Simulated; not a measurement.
A run: Sr with a change (x(Mg) = 0.25, 4 atoms, Pmmm); PBE/PAW, spin-orbit coupling left out.

Input:

Input:
```yaml
crystal:
  lattice:
    - [4.2092191892, 0, 0]
    - [0, 4.2124105062, 0]
    - [0, 0, 10.3735315746]
  atoms:
    - { symbol: Sr, position: [0, 0, 0] }
    - { symbol: Sr, position: [0.5, 0.5, 0.3007227403] }
    - { symbol: Mg, position: [0, 0, 0.5] }
    - { symbol: Sr, position: [0.5, 0.5, 0.6992772597] }
basis: { ecutwfc: 420, ecutrho_ratio: 4, xc_grid: 2, fft_grid_basis: typed }
kpoints: { mp_grid: { grid: [11, 11, 5] } }
hamiltonian:
  xc: pbe
  dispersion: none
  pseudopotentials: { kind: paw }
scf: { occupations: { method: fermi_dirac, width: 0.05 }, convergence: { dr2_threshold: 0.0000000004 } }
output: { forces: true, stress: true }
checkpoint: { write: state.ck, write_every: 1000 }
```

Output (explanatory and most iteration lines left out):

```
Pseudopotential: Sr, paw, valence charge 10
Pseudopotential: Mg, paw, valence charge 10
Crystal: 4 atoms, lattice volume = 183.933 Å³
Basis set: ecut = 420 eV, 3559 PW (Γ), exchange–correlation on 60×60×144 points (8 copies of the dense FFT grid, shifted against one another)
Bands: 24, of which v1, the nominal top of the filled ones, is band 20 counted from 1 (19 counted from 0)
Symmetry: 8 space group operations
Space group: Pmmm (ITA 47), of the structure as read, at distance tolerance 5.7e-5 Å
k-points: 108 of 605
Functional: x = pbe(κ = 0.804, μ = 0.2195149727645171), c = pbe(β = 0.06672455060314922)
SCF iter   1: F=—  HF=-12556.567905 eV  |F-HF|=—  |Δ(HF+E_count)|=         —  Δρ=1.03e-3  dr2=5.08e-3  ethr=1.77e-3  ⟨swp⟩=8.9  Hψ=14247  notcnv=0
SCF iter   2: F=—  HF=-12556.568829 eV  |F-HF|=—  |Δ(HF+E_count)|=   9.24e-4  Δρ=6.39e-4  dr2=2.51e-3  ethr=1.27e-5  ⟨swp⟩=2.8  Hψ=5723  notcnv=0
SCF 1 converged in 10 iterations: F = -12556.568633 eV  dr2 = 8.72e-12
SCF converged after 10 iterations
Free energy (F): -12556.568633 eV
Internal energy: -12556.531856 eV  (E = F + TS)
E sigma→0 (E₀):  -12556.550245 eV
Entropy (-TS):   -0.036777 eV (-9.194 meV/atom)
Fermi energy:    5.164791 eV
--- Forces (eV/Å), atoms counted from 1 ---
  atom   1  Sr    -0.00000000     0.00000000     0.00000000
  atom   2  Sr     0.00000000     0.00000000     0.00528138
  atom   3  Mg     0.00000000     0.00000000     0.00000000
  atom   4  Sr     0.00000000     0.00000000    -0.00528138
--- Stress (GPa, compression-positive) ---
       -0.002104       0.000000       0.000000
        0.000000      -0.014783       0.000000
        0.000000       0.000000       0.015664
  P = ⅓ Tr σ = -0.0004 GPa (-0.004 kbar)
```

These are small ordered cells, not random alloys; other orderings at the same x differ. Whether these cells are dynamically stable was not tested. The cell was made from Sr by this change: x(Mg) = 0.25, 4 atoms, Pmmm. Under x(Mg) = 0.25, 4 atoms, Pmmm the cell changed shape so far that it is another structure.
